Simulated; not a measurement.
Start of a relaxation of NiGe (0 0 1) on silicon (0 0 1), Al on 2 of 4 substrate sites at each interface (film strained to the substrate, started from cuts of the bulks and a machine-learned relaxation; slabs Si44Al4 and Ni24Ge24, which can lie off the formulas), prepared with a machine-learned potential:

```xyz
96
Lattice="5.4700 0.0000 -0.0397 5.4700 10.9400 -0.1082 0.6817 -0.1995 28.0230" Properties=species:S:1:pos:R:3 pbc="T T T"
Si     5.1868    -0.2258     1.8877
Si     2.4197     2.4520     1.9592
Si     5.2834     5.3070     1.7735
Si     7.8145     7.9146     1.7761
Al     0.5139     1.6367     0.4415
Si     4.2231     3.4410     0.8515
Al     6.2930     6.8399    -0.0552
Si     9.2535     9.2840     0.5424
Si     2.4972    -0.2193     4.6490
Si     5.2636     2.5533     4.6007
Si     8.0161     5.2913     4.5600
Si     5.2357     8.0038     4.5384
Si     3.8429     1.1309     3.2853
Si     6.6263     3.9529     3.2151
Si     3.8566     6.6212     3.1499
Si     6.5761     9.3722     3.1660
Si     5.2950    -0.1749     7.3429
Si     2.5693     2.5662     7.3464
Si     5.3033     5.3011     7.3092
Si     8.0266     8.0258     7.2741
Si     1.1727     1.1914     6.0075
Si     3.9196     3.9294     5.9659
Si     6.6427     6.6633     5.9183
Si     9.3717     9.3799     5.8901
Si     2.6102    -0.1542    10.0858
Si     5.3485     2.5966    10.0553
Si     8.0784     5.3127    10.0279
Si     5.3318     8.0468    10.0192
Si     3.9573     1.2123     8.7107
Si     6.6950     3.9508     8.6721
Si     3.9480     6.6757     8.6768
Si     6.6829     9.4109     8.6393
Si     5.4056    -0.1002    12.7653
Si     2.6662     2.6013    12.8171
Si     5.3881     5.3499    12.8331
Si     8.0891     8.0225    12.7283
Si     1.2811     1.2549    11.4421
Si     4.0130     3.9709    11.4469
Si     6.7016     6.6823    11.3852
Si     9.4573     9.4225    11.3444
Al     3.2417    -0.6097    15.6556
Si     5.4217     2.6822    15.3909
Al     8.3786     5.1401    15.9969
Si     5.0008     8.5244    15.1289
Si     4.0393     1.2397    14.1550
Si     6.8806     4.0434    14.1697
Si     3.9479     6.6559    14.2040
Si     6.8119     9.5074    14.0285
Ni     4.8745     1.2104    20.3041
Ni     4.9377     5.0000    20.4516
Ni     4.9816     8.7022    20.3302
Ni     4.2594     3.3179    17.1623
Ni     4.8064     6.7467    18.4600
Ni    10.2446    10.4206    18.0356
Ni     1.6138     3.2146    17.2028
Ni     7.5626     6.6839    17.7177
Ni     7.6387    10.3649    17.6332
Ni     2.1712     1.5996    20.6608
Ni     7.6168     4.5671    20.7693
Ni     7.7001     8.6645    20.9351
Ge     6.1382     1.0413    17.0145
Ge     5.7719     5.2375    16.8963
Ge     6.0790     8.4654    17.2500
Ge     3.9115     3.0649    21.4581
Ge     9.2147     6.8211    21.3870
Ge     9.1410    10.5157    21.4564
Ge     6.1302     3.1275    19.3784
Ge     6.6150     6.7011    19.9513
Ge     6.5325    10.4992    19.7607
Ge     3.3256     1.5105    18.4291
Ge     3.2816     4.8343    18.7380
Ge     8.7520     8.5502    18.6605
Ni     5.0931     1.3420    25.9296
Ni     5.0550     5.0067    25.5438
Ni    11.0867     8.4451    26.7875
Ni     4.8786     3.0537    23.6720
Ni     4.9258     6.7522    23.5512
Ni    10.4606    10.5554    23.6431
Ni     7.6332     3.0884    23.0247
Ni     7.7178     7.1860    23.1931
Ni     7.6925    10.1634    23.3229
Ni     2.2321     1.3958    26.3622
Ni     7.7711     5.0715    26.2548
Ni     8.2623     8.5562    26.7893
Ge     6.1958     1.2429    22.4885
Ge     6.1177     4.9302    22.5763
Ge     5.9537     8.6865    22.5431
Ge     3.7873     3.2962    26.7709
Ge     9.5624     6.5316    27.0565
Ge     9.2071    10.7235    26.9478
Ge     6.5814     3.2051    25.2986
Ge     6.5856     6.9138    25.2639
Ge     6.5428    10.2539    25.5563
Ge     3.3308     1.2569    24.2383
Ge     3.2457     5.0513    24.0571
Ge     9.2096     8.6393    24.5702
```

Computed with PBE (plane waves to 420 eV, PAW). Spin–orbit coupling is left out; the runs are not spin-polarised. Its k-point mesh 5×3×1, Fermi–Dirac width 0.05 eV.

Held fixed: cell quantities a, b, gamma; free forces relaxed under 0.04 eV/Å.

Question: What does it relax into, and how much energy is released?

Answer: The energy falls by 2.732 eV, and the end has space group P-1.

```xyz
96
Lattice="5.4660 -0.0018 -0.2137 5.4638 10.9371 -0.3770 -0.2128 -0.4449 27.6463" Properties=species:S:1:pos:R:3 pbc="T T T"
Si     4.8234    -0.3220     1.5519
Si     2.0407     2.3813     1.7096
Si     4.8234     5.2854     1.5330
Si     7.5071     7.8938     1.3118
Al     0.1292     1.4064     0.1810
Si     4.0534     3.1971     0.8618
Al     6.1189     6.5081    -0.2632
Si     9.0261     9.0717    -0.1095
Si     2.1555    -0.3251     4.4818
Si     4.8814     2.4277     4.2349
Si     7.6456     5.1853     4.1940
Si     4.8914     7.9293     4.2006
Si     3.4357     0.9650     2.9953
Si     6.2316     3.8512     2.8540
Si     3.4291     6.5596     2.9495
Si     6.2151     9.2718     2.7510
Si     5.0067    -0.2455     7.0718
Si     2.2669     2.4729     7.1263
Si     5.0063     5.2222     6.9841
Si     7.7281     7.9427     6.8553
Si     0.8352     1.1028     5.8258
Si     3.6041     3.8100     5.6933
Si     6.3030     6.5785     5.5480
Si     9.0545     9.2837     5.4256
Si     2.3910    -0.2208     9.9287
Si     5.1015     2.5336     9.7382
Si     7.8530     5.2388     9.6157
Si     5.0859     8.0092     9.6842
Si     3.6856     1.1256     8.4690
Si     6.4278     3.8746     8.3085
Si     3.6838     6.5969     8.3933
Si     6.4231     9.3462     8.2511
Si     5.2565    -0.0847    12.5455
Si     2.4749     2.5475    12.6267
Si     5.2608     5.2595    12.4278
Si     7.9242     7.9661    12.3097
Si     1.0708     1.2071    11.2727
Si     3.7985     3.8897    11.1768
Si     6.5103     6.6320    10.9697
Si     9.2746     9.3897    10.9289
Al     3.0965    -0.5239    15.5734
Si     5.1293     2.7464    15.2739
Al     8.0351     5.3105    15.4270
Si     4.6362     8.6225    14.5146
Si     3.8691     1.2025    13.9891
Si     6.6487     3.9236    13.8521
Si     3.8667     6.5338    13.8443
Si     6.6493     9.4381    13.6678
Ni     4.1836     0.9858    19.9622
Ni     4.1226     4.8180    19.8791
Ni     4.2178     8.5922    19.6485
Ni     4.0370     3.6836    17.1125
Ni     3.8975     6.2888    17.8135
Ni     9.7017    10.3815    17.3928
Ni     1.2457     2.8148    17.2414
Ni     6.8003     6.7735    17.0550
Ni     6.5082     9.3922    15.9769
Ni     1.4902     1.4415    20.2581
Ni     6.9257     4.5763    20.4055
Ni     6.9585     8.3977    20.2370
Ge     5.9778     0.6382    16.6599
Ge     5.2705     5.3649    15.9895
Ge     4.7866     8.1651    16.9279
Ge     3.2269     2.9167    21.0932
Ge     8.6685     6.7340    20.7245
Ge     8.3836    10.2901    20.7866
Ge     5.4318     3.0020    19.0690
Ge     5.8012     6.4915    19.3063
Ge     5.9233    10.3203    19.2580
Ge     3.0981     1.5189    17.9017
Ge     2.1990     4.7329    18.3420
Ge     7.8664     8.6992    17.8732
Ni     4.2390     0.9914    25.4176
Ni     4.5773     5.0866    25.2099
Ni     9.9041     7.6897    25.6976
Ni     4.2573     2.7824    23.3754
Ni     4.3521     6.5575    23.1449
Ni     9.7572    10.3876    22.8481
Ni     6.9822     2.9758    22.5735
Ni     7.0151     6.7976    22.4050
Ni     6.9845     9.9340    22.7648
Ni     1.9682     1.9823    27.0469
Ni     7.1401     4.5994    25.7546
Ni     7.2294     8.5594    25.7839
Ge     5.5576     1.0833    22.0234
Ge     5.2721     4.6393    22.0861
Ge     5.2477     8.4585    21.9309
Ge     3.6885     3.2103    26.0951
Ge     8.6698     6.0084    26.8200
Ge     7.9640    10.7341    26.1514
Ge     6.0747     2.6728    24.9375
Ge     6.2760     6.6422    24.6819
Ge     5.3779     9.8563    25.1218
Ge     2.5514     1.0548    23.7662
Ge     2.6735     4.8837    23.7173
Ge     8.5086     8.3717    23.7416
```
